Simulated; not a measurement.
ScCu$_{4}$In (F-43m), the program with PBEsol, DFPT electron-phonon coupling, linearised Boltzmann equation. Phonon-limited resistivity 25.2 μΩ·cm at 300 K, Drude plasma energy 1.43 eV.

### Question
What is the classical skin depth at 100 GHz (nonmagnetic, μ₀ = 1.257×10⁻⁶ H/m)?

### Answer
δ = √(ρ/(π f μ₀)) = 799 nm.

### Question
What Drude relaxation time do resistivity and plasma energy imply?

### Answer
ω_p = 2.17e15 s⁻¹, so τ = 1/(ε₀ ω_p² ρ) = 95.0 fs, a damping ħ/τ of 6.93 meV.

A metal at this level (no band gap). Only scattering by harmonic phonons is included (no impurities, grain boundaries, electron-electron scattering or thermal expansion). Spin-orbit coupling is left out. Few carriers conduct, so the values hang on small band overlaps. The run warned that the eigensolver left some states short of its tolerance. Halving the electron mesh (20x20x20) moves the resistivity by up to 1 % at 300 K, but by 16 % at 50 K and 8 % at 800 K, and the coupling strength λ by 8 %, so the small change at 300 K doesn't show convergence. Smearing 0.20 eV; phonons on a 4x4x4 q mesh, which this run doesn't test.

Computed structure with no diffraction record at hand here (it may be known, metastable or hypothetical): ScCu4In (F-43m).
